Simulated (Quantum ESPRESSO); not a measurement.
Output of a Quantum ESPRESSO run (abridged):

```
     Message from routine setup:
     using ibrav=0 with symmetry is DISCOURAGED, use correct ibrav instead
     G-vector sticks info
     --------------------
     sticks:   dense  smooth     PW     G-vecs:    dense   smooth      PW
     Sum        1615    1293    421                27849    19891    3747

     bravais-lattice index     =            0
     lattice parameter (alat)  =      11.2571  a.u.
     unit-cell volume          =     581.7738 (a.u.)^3
     number of atoms/cell      =            4
     number of atomic types    =            2
     number of electrons       =        46.00
     number of Kohn-Sham states=           28
     kinetic-energy cutoff     =      40.0000  Ry
     charge density cutoff     =     200.0000  Ry
     scf convergence threshold =      1.0E-11
     mixing beta               =       0.7000
     number of iterations used =            8  plain     mixing
     Exchange-correlation= SLA  PW   PSX  PSC
                           (   1   4  10   8   0   0   0)

     crystal axes: (cart. coord. in units of alat)
               a(1) = (  -0.267481   0.853937   0.446370 )
               a(2) = (   0.267481  -0.853937   0.446370 )
               a(3) = (   0.267481   0.853937  -0.446370 )

     reciprocal axes: (cart. coord. in units 2 pi/alat)
               b(1) = (  0.000000  0.585524  1.120146 )
               b(2) = (  1.869294  0.000000  1.120146 )
               b(3) = (  1.869294  0.585524  0.000000 )

     ./mg_pbesol_v1.4.uspp.F.UPF
     Pseudo is Ultrasoft, Zval = 10.0
     Using radial grid of  821 points,  7 beta functions with:
     Q(r) pseudized with  8 coefficients,  rinner =    1.200   1.200   1.200
                                                       1.200   1.200

     ./cd_pbesol_v1.uspp.F.UPF
     Pseudo is Ultrasoft + core correction, Zval = 12.0
     Using radial grid of  889 points,  6 beta functions with:
     Q(r) pseudized with  6 coefficients,  rinner =    1.000   1.000   1.000
                                                       1.000   1.000

     atomic species   valence    mass     pseudopotential
     Mg               10.00    24.30500     Mg( 1.00)
     Cd               12.00   112.41400     Cd( 1.00)

      4 Sym. Ops. (no inversion) found

   Cartesian axes

     site n.     atom                  positions (alat units)
         1        Mg     tau(   1) = (   0.0000000   0.0000000   0.5942439  )
         2        Cd     tau(   2) = (   0.2674806   0.0000000   0.1506500  )
         3        Cd     tau(   3) = (   0.2674806   0.4246456   0.4458972  )
         4        Cd     tau(   4) = (   0.2674806  -0.4246456   0.4458972  )

     number of k points=    64  Fermi-Dirac smearing, width (Ry)=  0.0037
                       cart. coord. in units 2pi/alat
        k(    1) = (   0.0000000   0.0000000   0.0000000), wk =   0.0058309
        k(    2) = (   0.2670420   0.0836462   0.0000000), wk =   0.0233236
        k(    3) = (   0.5340841   0.1672925   0.0000000), wk =   0.0233236
   [... 61 lines left out ...]

     Dense  grid:    27849 G-vectors     FFT dimensions: (  54,  54,  54)

     Smooth grid:    19891 G-vectors     FFT dimensions: (  45,  45,  45)

     Initial potential from superposition of free atoms

     starting charge      44.1997, renormalised to      46.0000

     negative rho (up, down):  6.415E-02 0.000E+00

     Self-consistent Calculation

     iteration #  1     ecut=    40.00 Ry     beta= 0.70
     Davidson diagonalization with overlap
     ethr =  1.00E-02,  avg # of iterations =  3.3

     negative rho (up, down):  5.998E-02 0.000E+00

     total energy              =    -468.34024071 Ry
     estimated scf accuracy    <       0.68964209 Ry

     iteration #  2     ecut=    40.00 Ry     beta= 0.70
     Davidson diagonalization with overlap
     ethr =  1.50E-03,  avg # of iterations =  2.0

     negative rho (up, down):  6.260E-02 0.000E+00

     total energy              =    -468.55989638 Ry
     estimated scf accuracy    <       0.13478697 Ry

     iteration #  3     ecut=    40.00 Ry     beta= 0.70
     Davidson diagonalization with overlap
     ethr =  2.93E-04,  avg # of iterations =  2.7

     negative rho (up, down):  6.270E-02 0.000E+00

     total energy              =    -468.58671071 Ry
     estimated scf accuracy    <       0.00438175 Ry

   [... 7 blocks of this kind left out ...]

     iteration # 11     ecut=    40.00 Ry     beta= 0.70
     Davidson diagonalization with overlap
     ethr =  1.41E-13,  avg # of iterations =  6.9

     negative rho (up, down):  6.317E-02 0.000E+00

     total energy              =    -468.58798378 Ry
     estimated scf accuracy    <          1.3E-11 Ry

     iteration # 12     ecut=    40.00 Ry     beta= 0.70
     Davidson diagonalization with overlap
     ethr =  1.00E-13,  avg # of iterations =  1.0

     negative rho (up, down):  6.317E-02 0.000E+00

     End of self-consistent calculation

          k = 0.0000 0.0000 0.0000 (  2463 PWs)   bands (ev):

   -65.9204 -32.8825 -32.8770 -32.8709   0.6015   0.6471   0.7563   0.9481
     0.9506   1.0582   1.2172   1.3785   1.3986   1.4723   1.5082   1.5573
     1.5789   1.6983   1.8754   1.9433   7.8355   8.5307   8.5994   8.8739
     9.7906  10.6522  17.9372  18.4737

          k = 0.2670 0.0836 0.0000 (  2472 PWs)   bands (ev):

   -65.9202 -32.8822 -32.8768 -32.8741   0.6609   0.7931   0.8374   0.9563
     1.0086   1.0734   1.2621   1.2919   1.3649   1.4050   1.5257   1.5543
     1.5911   1.7740   1.8823   1.9369   7.6609   8.9378   8.9976   9.6288
    10.2103  11.0444  14.8671  15.7369

   [... 62 blocks of this kind left out ...]

     the Fermi energy is    10.1768 ev

!    total energy              =    -468.58798378 Ry
     estimated scf accuracy    <          8.6E-13 Ry
     smearing contrib. (-TS)   =      -0.00067667 Ry
     internal energy E=F+TS    =    -468.58730711 Ry

     The total energy is F=E-TS. E is the sum of the following terms:
     one-electron contribution =    -155.59866779 Ry
     hartree contribution      =     111.90426754 Ry
     xc contribution           =    -133.68696300 Ry
     ewald contribution        =    -291.20594386 Ry

     convergence has been achieved in  12 iterations

     negative rho (up, down):  6.317E-02 0.000E+00

     Forces acting on atoms (cartesian axes, Ry/au):

     atom    1 type  1   force =     0.00000000    0.00000000    0.00003087
     atom    2 type  2   force =    -0.00000000   -0.00000000    0.00015892
     atom    3 type  2   force =     0.00000000    0.00042791   -0.00009489
     atom    4 type  2   force =     0.00000000   -0.00042791   -0.00009489

     Total force =     0.000641     Total SCF correction =     0.000005

     negative rho (up, down):  6.317E-02 0.000E+00
          total   stress  (Ry/bohr**3)                   (kbar)     P=      -21.86
  -0.00027275   0.00000000  -0.00000000          -40.12        0.00       -0.00
   0.00000000  -0.00007485   0.00000000            0.00      -11.01        0.00
  -0.00000000   0.00000000  -0.00009826           -0.00        0.00      -14.46

   JOB DONE.
```

Write an input that gives this output.

Other spellings and defaults could give the same log, and not every line can be read from it. The input that was run (DFT, PBEsol, plane waves, GBRV 1.5 ultrasoft (PBESOL) pseudopotentials):

```fortran
&CONTROL
   calculation = 'scf'
   prefix = 'run'
   outdir = './tmp'
   pseudo_dir = './'
   tprnfor = .true.
   tstress = .true.
/
&SYSTEM
   ibrav = 0
   nat = 4
   ntyp = 2
   ecutwfc = 40
   ecutrho = 200
   occupations = 'smearing'
   smearing = 'fermi-dirac'
   degauss = 0.0036749
/
&ELECTRONS
   conv_thr = 1.0e-11
   mixing_beta = 0.7
/
ATOMIC_SPECIES
Mg    24.3050  mg_pbesol_v1.4.uspp.F.UPF
Cd   112.4140  cd_pbesol_v1.uspp.F.UPF
ATOMIC_POSITIONS {crystal}
Mg    0.6656400000    0.6656400000    0.0000000000
Cd    0.1687500000    0.6687500000    0.5000000000
Cd    0.7481100000    0.9994700000    0.7486400000
Cd    0.2508300000    0.9994700000    0.2513600000
K_POINTS {automatic}
7 7 7  0 0 0
CELL_PARAMETERS {angstrom}
  -1.5933840000     5.0869060000     2.6590310000
   1.5933840000    -5.0869060000     2.6590310000
   1.5933840000     5.0869060000    -2.6590310000
```

The starting cell comes from a database of computed structures (which also holds hypothetical and non-ambient phases and stackings), without a prior relaxation at this level. Its lattice was rescaled by a random factor within 2.5 % of one.
